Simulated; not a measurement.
## Fermi-surface data of BaFe2Al9 (P6/mmm)

Data:

```xyz
12
Lattice="7.9301 0.0000 0.0000 -3.9650 6.8676 0.0000 0.0000 0.0000 3.9088" Properties=species:S:1:pos:R:3 pbc="T T T"
Ba     0.0000     0.0000     0.0000
Al     3.9650     0.0000     0.0000
Al     1.9825     3.4338     0.0000
Al    -1.9825     3.4338     0.0000
Al     0.0000     2.9710     1.9544
Al     3.9650     3.8966     1.9544
Al     5.3571     1.4855     1.9544
Al    -1.3920     5.3821     1.9544
Al     1.3920     5.3821     1.9544
Al     2.5730     1.4855     1.9544
Fe     3.9650     2.2892     0.0000
Fe     0.0000     4.5784     0.0000
```

Method: PBEsol, rigid bands (plane waves, PAW, scalar-relativistic). How the cell was made: cell and atoms relaxed with PBEsol.

```json
{
 "density of states at the Fermi level": "7.42 states/(eV·cell), both spins",
 "bare Sommerfeld coefficient": "1.46 mJ/(mol of atoms·K²)",
 "drude_plasma_energy": "2.7 (x), 2.7 (y), 3.8 (z) eV",
 "root-mean-square Fermi velocity": "3.2e5 m/s",
 "resistivity times τ": "69 (x), 69 (y), 34 (z) ×10⁻²² Ω·m·s"
}
```

A metal at this level (no band gap); rigid bands, thermally averaged at 300 K, both spins. Spin-orbit coupling is left out. τ is one relaxation time for all states.

Computed structure with no diffraction record at hand here (it may be known, metastable or hypothetical): BaFe2Al9 (P6/mmm). Treated as nonmagnetic (a ferromagnetic start lost its moment, other orders weren't tried): BaFe2Al9 (P6/mmm).
